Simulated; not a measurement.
# WS2: W → Ru

The reference is WS₂ in the 2H-MoS2 type structure (space group P6_3/mmc, No. 194; a = 3.115 Å, c = 11.774 Å; layered, stacked along the Cartesian z axis).

The change: Ru takes the place of W on all its sites, then cell and atoms are relaxed.

Computed with Kohn–Sham DFT with the PBEsol-D3(BJ) functional, run with PAW and 420 eV plane waves, no spin-orbit coupling. Settings: 17×17×5 k-points, 0.05 eV Fermi–Dirac smearing, for the changed cell.

The volume per atom decreases by 0.33 Å³ (16.49 Å³ → 16.16 Å³) and the density decreases by 2.67 g/cm³ (8.33 g/cm³ → 5.66 g/cm³). The lattice parameter a goes up by 0.1137 Å (3.115 Å → 3.228 Å) and the c/a ratio falls by 0.453, from 3.780 to 3.327. The space group remains P6_3/mmc (No. 194) and the shortest interatomic distance decreases by 0.044 Å, from 2.389 Å to 2.345 Å. The band gap changes from 0.65 eV to zero.

Cost of the whole job for the changed cell (relaxation, final SCF and bands): about 3 core-minutes (a rough figure).

With W present, leaving out spin-orbit coupling can change the band edges. No phonon test of stability was made. As relaxed here, RuS2 is a hypothetical phase, not in the database extracts checked. All final runs are without spin polarisation. RuS2 has a high density of states at the Fermi level and may be magnetic at this level.
